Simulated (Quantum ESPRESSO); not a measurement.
Checking a run of Quantum ESPRESSO on YAu2 (I4/mmm, 3 atoms in the cell). The aim is a self-consistent single point with DFT, PBEsol, plane waves, GBRV 1.5 ultrasoft (PBESOL) pseudopotentials.

Cell that was meant: a = 5.2269 Å, b = 5.2269 Å, c = 5.2269 Å, α = 138.28°, β = 138.28°, γ = 60.48°.

Part of the input:

```fortran
/
&system
 ibrav = 0
 nat = 2
 ntyp = 2
 ecutwfc = 40
 ecutrho = 320
```

Output (repeated stretches shortened):

```
     Message from routine setup:
     using ibrav=0 with symmetry is DISCOURAGED, use correct ibrav instead
     G-vector sticks info
   [... lines left out ...]
        k(    1) = (   0.1080013   0.1080013   0.0445199), wk =   0.0072827
        k(    2) = (   0.2160026   0.2160026   0.0445199), wk =   0.0072827
        k(    3) = (   0.3240040   0.3240040   0.0445199), wk =   0.0072827
   [... 193 lines left out ...]

     Dense  grid:    40753 G-vectors     FFT dimensions: (  60,  60,  60)

     Smooth grid:    14391 G-vectors     FFT dimensions: (  40,  40,  40)

     Initial potential from superposition of free atoms

     starting charge      21.9958, renormalised to      22.0000
     Self-consistent Calculation

     iteration #  1     ecut=    40.00 Ry     beta= 0.40

---- Real-time Memory Report at c_bands before calling an iterative solver
           293 MiB given to the printing process from OS
           124 MiB allocation reported by mallinfo(arena+hblkhd)
------------------

     Threshold (ethr) on eigenvalues was too large:
     Diagonalizing with lowered threshold

---- Real-time Memory Report at c_bands before calling an iterative solver
           372 MiB given to the printing process from OS
   [... lines left out ...]

---- Real-time Memory Report at c_bands before calling an iterative solver
           387 MiB given to the printing process from OS
           159 MiB allocation reported by mallinfo(arena+hblkhd)
------------------

     total energy              =    -207.45581586 Ry
     estimated scf accuracy    <          1.1E-10 Ry

     iteration # 13     ecut=    40.00 Ry     beta= 0.40

---- Real-time Memory Report at c_bands before calling an iterative solver
           387 MiB given to the printing process from OS
           159 MiB allocation reported by mallinfo(arena+hblkhd)
------------------
     End of self-consistent calculation

     the Fermi energy is     8.5568 ev

!    total energy              =    -207.45581586 Ry
     estimated scf accuracy    <          1.2E-11 Ry
     smearing contrib. (-TS)   =      -0.00004123 Ry
     internal energy E=F+TS    =    -207.45577463 Ry

     convergence has been achieved in  13 iterations

     Forces acting on atoms (cartesian axes, Ry/au):

     atom    1 type  1   force =    -0.00000000   -0.00000000    0.01814283
     atom    2 type  2   force =     0.00000000    0.00000000   -0.01814283

     Total force =     0.025658     Total SCF correction =     0.000005

          total   stress  (Ry/bohr**3)                   (kbar)     P=      -75.32
  -0.00042897   0.00000000   0.00000000          -63.10        0.00        0.00
   0.00000000  -0.00042897   0.00000000            0.00      -63.10        0.00
  -0.00000000   0.00000000  -0.00067809           -0.00        0.00      -99.75

   JOB DONE.
```

Is anything amiss in this input, and did it matter?

The run is not sound. The fault is an atom count that does not match the list of atoms. The program trusts the stated count: too many runs off the end of the list, too few drops the atoms past the count, here the second Au, with only a warning in the log. To fix it, make the count match the list. The run converged in 13 iterations without an error; against the sound input the pressure goes from -3.69 to -7.53 GPa and the largest force goes from 0.035 to 0.466 eV/Å. The full log also holds: “Warning: card AU    0.3348500000    0.3348500000    0.0000000000 ignored” and “c_bands:  1 eigenvalues not converged”.

An input that runs soundly differs in these lines (not the only fix; some lines may just follow from the change or write a value another way):
```diff
- nat = 2
+ nat = 3
```

With that input, the run converged in 13 iterations: free energy E − TS -4385.7470 eV; Fermi level (on the code's own zero) 13.52 eV; pressure -3.69 GPa; largest force (vector length) 0.035 eV/Å (DFT, PBEsol, plane waves, GBRV 1.5 ultrasoft (PBESOL) pseudopotentials).

On the sound input: the starting cell comes from a database of computed structures (which also holds hypothetical and non-ambient phases and stackings), without a prior relaxation at this level. Spin-orbit coupling is off. With a pressure of about -4 GPa the cell is away from its equilibrium volume at this level.
